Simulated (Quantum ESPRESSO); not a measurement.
## Input and output of a self-consistent single point for Be (P-1, 2 atoms in the cell) (Quantum ESPRESSO)

Computed with PBE, SSSP 1.1.2 efficiency (PBE) pseudopotentials (plane waves; Quantum ESPRESSO).

Input:

```fortran
&CONTROL
 calculation = 'scf'
 prefix = 'be'
 outdir = './out'
 pseudo_dir = './'
 tprnfor = .true.
 tstress = .true.
/
&SYSTEM
 ibrav = 0
 nat = 2
 ntyp = 1
 ecutwfc = 40
 ecutrho = 320
 occupations = 'smearing'
 smearing = 'gauss'
 degauss = 0.019992
/
&ELECTRONS
 conv_thr = 1.0d-8
/
ATOMIC_SPECIES
Be     9.0122  be_pbe_v1.4.uspp.F.UPF
CELL_PARAMETERS {angstrom}
   2.26478000     0.00000000     0.00000000
  -1.13239000     1.96135700     0.00000000
   0.00000000     0.00000000     3.57410000
ATOMIC_POSITIONS {crystal}
Be    0.33279000    0.66980700    0.75033900
Be    0.66721000    0.33019300    0.24966100
K_POINTS {automatic}
13 13 8  0 0 0
```

Output, abridged:

```
     Message from routine setup:
     using ibrav=0 with symmetry is DISCOURAGED, use correct ibrav instead
     G-vector sticks info
     --------------------
     sticks:   dense  smooth     PW     G-vecs:    dense   smooth      PW
     Sum         409     199     61                10359     3681     711

     bravais-lattice index     =            0
     lattice parameter (alat)  =       4.2798  a.u.
     unit-cell volume          =     107.1386 (a.u.)^3
     number of atoms/cell      =            2
     number of atomic types    =            1
     number of electrons       =         8.00
     number of Kohn-Sham states=            8
     kinetic-energy cutoff     =      40.0000  Ry
     charge density cutoff     =     320.0000  Ry
     scf convergence threshold =      1.0E-08
     mixing beta               =       0.7000
     number of iterations used =            8  plain     mixing
     Exchange-correlation=  SLA  PW   PBX  PBC
                           (   1   4   3   4   0   0   0)

     crystal axes: (cart. coord. in units of alat)
               a(1) = (   1.000000   0.000000   0.000000 )
               a(2) = (  -0.500000   0.866025   0.000000 )
               a(3) = (   0.000000   0.000000   1.578122 )

     reciprocal axes: (cart. coord. in units 2 pi/alat)
               b(1) = (  1.000000  0.577350 -0.000000 )
               b(2) = (  0.000000  1.154701  0.000000 )
               b(3) = (  0.000000 -0.000000  0.633664 )

     ./be_pbe_v1.4.uspp.F.UPF
     Pseudo is Ultrasoft, Zval =  4.0
     Using radial grid of  769 points,  6 beta functions with:
     Q(r) pseudized with 10 coefficients,  rinner =    1.000   1.000   1.000
                                                       1.000   1.000

     atomic species   valence    mass     pseudopotential
     Be                4.00     9.01220     Be( 1.00)

      2 Sym. Ops., with inversion, found

   Cartesian axes

     site n.     atom                  positions (alat units)
         1        Be     tau(   1) = (  -0.0021135   0.5800699   1.1841268  )
         2        Be     tau(   2) = (   0.5021135   0.2859555   0.3939956  )

     number of k points=   677  Gaussian smearing, width (Ry)=  0.0200

     Number of k-points >= 100: set verbosity='high' to print them.

     Dense  grid:    10359 G-vectors     FFT dimensions: (  25,  25,  40)

     Smooth grid:     3681 G-vectors     FFT dimensions: (  18,  18,  27)

     Initial potential from superposition of free atoms

     starting charge       7.9997, renormalised to       8.0000

     Self-consistent Calculation

     iteration #  1     ecut=    40.00 Ry     beta= 0.70
     Davidson diagonalization with overlap
     ethr =  1.00E-02,  avg # of iterations =  2.4

     Threshold (ethr) on eigenvalues was too large:
     Diagonalizing with lowered threshold

     Davidson diagonalization with overlap
     ethr =  2.73E-05,  avg # of iterations =  3.6

     total energy              =     -56.49248673 Ry
     estimated scf accuracy    <       0.00222183 Ry

     iteration #  2     ecut=    40.00 Ry     beta= 0.70
     Davidson diagonalization with overlap
     ethr =  2.78E-05,  avg # of iterations =  1.0

     total energy              =     -56.49249640 Ry
     estimated scf accuracy    <       0.00014876 Ry

     iteration #  3     ecut=    40.00 Ry     beta= 0.70
     Davidson diagonalization with overlap
     ethr =  1.86E-06,  avg # of iterations =  1.7

     total energy              =     -56.49250058 Ry
     estimated scf accuracy    <       0.00000079 Ry

     iteration #  4     ecut=    40.00 Ry     beta= 0.70
     Davidson diagonalization with overlap
     ethr =  9.93E-09,  avg # of iterations =  2.0

     total energy              =     -56.49250094 Ry
     estimated scf accuracy    <       0.00000005 Ry

     iteration #  5     ecut=    40.00 Ry     beta= 0.70
     Davidson diagonalization with overlap
     ethr =  6.00E-10,  avg # of iterations =  1.9

     End of self-consistent calculation

     Number of k-points >= 100: set verbosity='high' to print the bands.

     the Fermi energy is     8.5521 ev

!    total energy              =     -56.49250095 Ry
     estimated scf accuracy    <          1.0E-10 Ry
     smearing contrib. (-TS)   =      -0.00042742 Ry
     internal energy E=F+TS    =     -56.49207353 Ry

     The total energy is F=E-TS. E is the sum of the following terms:
     one-electron contribution =     -30.99415752 Ry
     hartree contribution      =       9.21680733 Ry
     xc contribution           =     -10.20209762 Ry
     ewald contribution        =     -24.51262572 Ry

     convergence has been achieved in   5 iterations

     Forces acting on atoms (cartesian axes, Ry/au):

     atom    1 type  1   force =     0.00130569   -0.00173437   -0.00074714
     atom    2 type  1   force =    -0.00130569    0.00173437    0.00074714

     Total force =     0.003247     Total SCF correction =     0.000012

          total   stress  (Ry/bohr**3)                   (kbar)     P=       -4.67
   0.00001399   0.00001544  -0.00000021            2.06        2.27       -0.03
   0.00001544   0.00005309   0.00000028            2.27        7.81        0.04
  -0.00000021   0.00000028  -0.00016230           -0.03        0.04      -23.88

   JOB DONE.
```

The run converged in 5 iterations.

The starting cell comes from a database of computed structures (which also holds hypothetical and non-ambient phases and stackings), without a prior relaxation at this level. Its atoms were displaced at random from the sites of space group no. 194.

Cost on one core of a shared machine: roughly 40 s.
